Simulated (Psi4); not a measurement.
Psi4 1.11, PBE0/def2-svp, scf_type pk: Ag(H)(CNMe) (C[N+]#[C-]->[AgH]), 8 atoms. The geometry is a generated start, not checked to be a minimum at this level.

| Property | Value |
|---|---|
| task | energy |
| method | pbe0 |
| basis | def2-svp |
| memory | 7 GB |
| e_convergence | 1e-08 |
| d_convergence | 1e-07 |
| guess | auto, which took SAD (default) |
| diis_max_vecs | 10 (default) |
| scf_initial_accelerator | adiis (default) |
| dft_radial_points | 75 (default) |
| dft_spherical_points | 302 (default) |
| effective core potentials | those of the basis set, past Kr |
| basis functions | 93 |
| grid points | 173367 |

```xyz
8

Ag    -1.8338    -0.5418    -2.1433
H     -2.8349    -0.8028    -3.2963
C      1.0785     0.3123     1.2625
N      0.1991     0.0487     0.2217
C     -0.5366    -0.1609    -0.6511
H      1.0311     1.3720     1.5204
H      2.0943     0.0584     0.9541
H      0.8023    -0.2860     2.1320
```
Charge 0, spin multiplicity 1.

The reference run uses exact four-centre integrals (scf_type = pk). Each setting ran once; only counts and results are compared.

Settings tried, all else as in the reference:
- scf_type = cd, cholesky_tolerance = 1e-05
- scf_type = cd, cholesky_tolerance = 0.001
- scf_type = dfdirj+cosx, cosx_radial_points_final = 50, cosx_spherical_points_final = 194
- scf_type = cd, cholesky_tolerance = 1e-06
- scf_type = dfdirj+cosx, cosx_radial_points_final = 75, cosx_spherical_points_final = 302
- scf_type = mem_df
- scf_type = cd, cholesky_tolerance = 0.01
- scf_type = cd, cholesky_tolerance = 0.0001 (default)
- scf_type = dfdirj+cosx
- scf_type = dfdirj+cosx, cosx_radial_points_final = 25, cosx_spherical_points_final = 50
- scf_type = dfdirj+snlink
- scf_type = dfdirj+link

**Question.** Which settings reproduce the reference to 0.10 meV/atom in energy?

**Answer.** Within it: scf_type = cd, cholesky_tolerance = 1e-06. At the edge (between 0.75 and 1.33 times the tolerance): scf_type = cd, cholesky_tolerance = 1e-05. Outside: scf_type = mem_df; scf_type = dfdirj+cosx, cosx_radial_points_final = 75, cosx_spherical_points_final = 302; scf_type = dfdirj+cosx, cosx_radial_points_final = 50, cosx_spherical_points_final = 194; scf_type = dfdirj+link; scf_type = dfdirj+snlink; scf_type = dfdirj+cosx; scf_type = cd, cholesky_tolerance = 0.0001 (default); scf_type = dfdirj+cosx, cosx_radial_points_final = 25, cosx_spherical_points_final = 50; scf_type = cd, cholesky_tolerance = 0.001; scf_type = cd, cholesky_tolerance = 0.01.

```tsv
setting	energy against the reference
scf_type = cd, cholesky_tolerance = 1e-06	+0.0049 meV/atom
scf_type = cd, cholesky_tolerance = 1e-05	−0.10 meV/atom
scf_type = mem_df	−0.14 meV/atom
scf_type = dfdirj+cosx, cosx_radial_points_final = 75, cosx_spherical_points_final = 302	−0.27 meV/atom
scf_type = dfdirj+cosx, cosx_radial_points_final = 50, cosx_spherical_points_final = 194	−0.27 meV/atom
scf_type = dfdirj+link	−0.28 meV/atom
scf_type = dfdirj+snlink	−0.28 meV/atom
scf_type = dfdirj+cosx	−0.29 meV/atom
scf_type = cd, cholesky_tolerance = 0.0001 (default)	+0.29 meV/atom
scf_type = dfdirj+cosx, cosx_radial_points_final = 25, cosx_spherical_points_final = 50	+0.43 meV/atom
scf_type = cd, cholesky_tolerance = 0.001	−0.65 meV/atom
scf_type = cd, cholesky_tolerance = 0.01	+31 meV/atom
```

Total energies are compared; such shifts often cancel in part in energy differences. The DFDIRJ builders fit J, which adds its shift to that of exchange. Psi4 runs the final COSX grid once, on the density of the start grid. No test of the SCF solution's stability was run. Also tried and not ranked: scf_type = direct (same energy as a listed run). The tolerance is a choice made for this comparison.
